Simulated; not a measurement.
A structure of (Al,W)N alloy cell AlW3N4 (rock salt start) off equilibrium:

```yaml
crystal:
  lattice:
    - [0.13603, 4.20131, 4.20167]
    - [5.11904, 0.17922, 4.14407]
    - [5.12214, 4.14641, 0.17635]
  atoms:
    - { symbol: W, position: [0.01243, 0.02154, 0.02236] }
    - { symbol: W, position: [0.99611, 0.97795, 0.47733] }
    - { symbol: W, position: [0.99573, 0.47728, 0.97836] }
    - { symbol: W, position: [0.01308, 0.52185, 0.52123] }
    - { symbol: W, position: [0.61375, 0.94471, 0.94298] }
    - { symbol: Al, position: [0.46806, 0.98174, 0.48308] }
    - { symbol: Al, position: [0.46740, 0.48245, 0.98331] }
    - { symbol: W, position: [0.61303, 0.44353, 0.44455] }
    - { symbol: N, position: [0.20713, 0.28256, 0.28330] }
    - { symbol: N, position: [0.30047, 0.25266, 0.75265] }
    - { symbol: N, position: [0.30263, 0.75105, 0.25022] }
    - { symbol: N, position: [0.20671, 0.78248, 0.78274] }
    - { symbol: N, position: [0.69751, 0.24542, 0.24525] }
    - { symbol: N, position: [0.70409, 0.29481, 0.79415] }
    - { symbol: N, position: [0.70319, 0.79451, 0.29384] }
    - { symbol: N, position: [0.69868, 0.74544, 0.74466] }
```

Calculation: PBE (plane waves to 420 eV, PAW). Scalar-relativistic, without spin–orbit coupling. Its k-point mesh 5×5×5, Fermi–Dirac width 0.05 eV.

What forces act on the atoms (eV/Å, in the order given), and what is the pressure?


```
atom      Fx      Fy      Fz
----  ------  ------  ------
W1     0.625  -0.571  -0.598
W2    -0.233  -0.530  -0.536
W3    -0.274  -0.571  -0.549
W4     0.653  -0.616  -0.585
W5     0.357   0.170   0.047
Al6    0.320   0.267   0.299
Al7    0.312   0.285   0.323
W8     0.354   0.063   0.207
N9    -0.010   0.282   0.288
N10   -0.540   0.454   0.435
N11   -0.464   0.399   0.409
N12   -0.015   0.320   0.316
N13   -0.275   0.030   0.000
N14   -0.281  -0.014  -0.024
N15   -0.268   0.038   0.011
N16   -0.261  -0.006  -0.043
```

Pressure: -0.03 GPa.
